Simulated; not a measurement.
The starting structures come from a database of crystals and need not be the phases stable at ambient conditions.

By LDA and PBEsol, the system below comes out a metal.

Input:

```
CELL_PARAMETERS angstrom
      4.06329     0.00000     0.00000
      0.00000     4.30823     0.00000
      0.00000     2.15412     1.24368
ATOMIC_POSITIONS crystal
  Co 0.74014 0.33333 0.00000
  Co 0.25986 0.66667 0.00000
```

Space group of this cell: P-3m1. It is hcp-like cobalt with unevenly spaced layers, not the ideal hcp structure. The cell is taken as given; by PBEsol its mean pressure is -9.6 GPa.

Signs of the converged moments (0: under 0.4 μB), in the order of the atoms: + +.

The current runs along the normal of the first two printed vectors, the (110) plane. G/A is the ballistic conductance of the perfect crystal per cross-section, without scattering. All runs by the program, plane waves and PAW, without spin-orbit coupling; the base is PBEsol.

```json
[
 {"run": "base", "mean pressure (GPa)": "-9.6", "G/A, both spins (10¹⁵ S/m²)": "1.07"},
 {"run": "all lengths scaled by 0.98", "mean pressure (GPa)": "4.3", "G/A, both spins (10¹⁵ S/m²)": "1.11"},
 {"run": "all lengths scaled by 1.02", "mean pressure (GPa)": "-19.6", "G/A, both spins (10¹⁵ S/m²)": "?"},
 {"run": "lda in place of pbesol", "mean pressure (GPa)": "-17.7", "G/A, both spins (10¹⁵ S/m²)": "1.09"},
 {"run": "lengths across the current scaled by 0.98, ions clamped", "mean pressure (GPa)": "-0.8", "G/A, both spins (10¹⁵ S/m²)": "1.11"},
 {"run": "lengths along the current scaled by 1.03, ions clamped", "mean pressure (GPa)": "-14.9", "G/A, both spins (10¹⁵ S/m²)": "?"}
]
```

Question: What belongs in the gaps?

Answer: 
- all lengths scaled by 1.02, G/A, both spins (10¹⁵ S/m²): 1.02
- lengths along the current scaled by 1.03, ions clamped, G/A, both spins (10¹⁵ S/m²): 1.05
